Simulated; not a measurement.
# Sensitivity of a calculation on a (111) slab of KNbO3 (cut from a parent of space group no. 99; 15 atoms in the cell) to its settings

```xyz
15
Lattice="5.6752 0.0000 0.0000 2.8376 4.9946 0.0000 0.0000 0.0000 19.9390" Properties=species:S:1:pos:R:3 pbc="T T T"
K      2.4910     1.7072     7.1310
K      5.4402     0.0168     9.3784
K      5.4504     3.4676    11.8011
Nb     5.3540     3.4374     8.2664
Nb     2.5365     1.8504    10.6978
Nb     5.3852     0.2219    12.9904
O      6.8051     4.0652     7.0057
O      3.9666     4.1050     6.9867
O      5.3427     1.5503     6.9544
O      3.9899     2.5147     9.3031
O      6.7705     2.5183     9.3721
O      5.4173     5.0145     9.1705
O      1.1518     0.9036    11.6502
O      3.9837     0.8764    11.7246
O      2.5374     3.3497    11.6344
```

Base run A: LDA (PW92), PAW files made with PBE, self-consistent single point.

Its settings: kpoints.mp_grid.grid = 3 3 1; hamiltonian.xc = lda; hamiltonian.pseudopotentials = {kind: paw} (the program's default PAW files); scf.occupations.method = cold; scf.occupations.width = 0.0037 Ry.

The starting cell comes from a database of computed structures (which also holds hypothetical and non-ambient phases and stackings), without a prior relaxation at this level. The slab is cut from that crystal, and its faces are unrelaxed. Its atoms were displaced at random. Spin polarisation is off. The two faces of this cut differ, and no dipole correction was used. In the base run, forces exceed 1 eV/Å. Without a gap this mesh is coarse (it stands for a supercell whose shortest in-plane vector is 17 Å).

ΔF is the free energy per atom less that of run A. 

Run A gave: largest force (eV/Å) 7.127; k-points 5.

Runs:
- B: scf.convergence.dr2_threshold: default (1e-07 eV) → 0.001 eV
- C: vacuum of 8 angstrom (first run: 14 Å)
- D: kpoints.mp_grid.shift: default → 0.5 0 0
- E: kpoints.mp_grid.grid: 3 3 1 → 7 6 1
- F: scf.mixing.preconditioner: default (the program chose Resta) → local_kerker
- G: scf.mixing.algorithm: default (the program chose MSR1) → broyden; scf.mixing.beta: default → 1

Q: What does run E change against A?

A: The free energy is nearly the same (within 1 meV/atom) and the largest force goes from 7.127 to 7.018 eV/Å.

```tsv
run	ΔF (meV/atom)	largest force (eV/Å)	k-points
A	0.00	7.127	5
B	0.01	7.126	5
C	-10.3	7.042	5
D	5.3	7.046	5
E	0.83	7.018	22
F	0.00	7.128	5
G	0.00	7.127	5
```

Keys are those of the program.
